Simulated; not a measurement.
The parent structure is Cs2AgBiBr6 (space group Fm-3m, No. 225).

```
Cs2AgBiBr6
1.0
    0.00000     5.73955     5.73955
    5.73955     0.00000     5.73955
    5.73955     5.73955     0.00000
Bi Ag Cs Br
1 1 2 6
Cartesian
  0.00000   0.00000   0.00000
  5.73955   5.73955   5.73955
  2.86978   2.86978   2.86978
  8.60933   8.60933   8.60933
  5.73955   2.88521   5.73955
  8.59389   5.73955   5.73955
  5.73955   8.59389   5.73955
  2.88521   5.73955   5.73955
  5.73955   5.73955   2.88521
  5.73955   5.73955   8.59389
```

Cartesian axes are those of the cell as printed.

Calculations: PBE, without spin-orbit coupling.

Strains are applied to the cell and any free atomic positions relax; under biaxial strain the out-of-plane vector relaxes too.

One change was made to it. Results:

The valley order (the lowest conduction-band minima on the path, energy above the VBM, named in the base's zone) comes out as L along [1-1-1] 1.31 eV; L along [111] 1.33 eV; a point along [1-10], about 0.3 Å⁻¹ from Γ 2.00 eV; U along [10-1] 2.29 eV; the pressure (mean of the normal stresses, compression positive) rises by 0.12 GPa (-0.01 GPa → 0.11 GPa); the energy is nearly the same.

Question: What was done to the base?
A) biaxial strain −2.50 %, plane normal [111], relaxed out of plane
B) biaxial strain −0.63 %, plane normal [111], relaxed out of plane
C) biaxial strain −1.88 %, plane normal [111], relaxed out of plane

Answer: B, biaxial strain −0.63 %, plane normal [111], relaxed out of plane. For comparison, the valley order in the other runs: biaxial strain −2.50 %, plane normal [111], relaxed out of plane gives L along [1-1-1] 1.27 eV; L along [111] 1.35 eV; a point along [1-10], about 0.3 Å⁻¹ from Γ 1.97 eV; a point along [10-1], about 0.6 Å⁻¹ from Γ 2.24 eV; biaxial strain −1.88 %, plane normal [111], relaxed out of plane gives L along [1-1-1] 1.28 eV; L along [111] 1.35 eV; a point along [1-10], about 0.3 Å⁻¹ from Γ 1.98 eV; a point along [10-1], about 0.6 Å⁻¹ from Γ 2.26 eV.

With Bi present, leaving out spin-orbit coupling can change the band edges. The levels and masses belong to the bands next to the band gap. Stability against distortions was not tested.
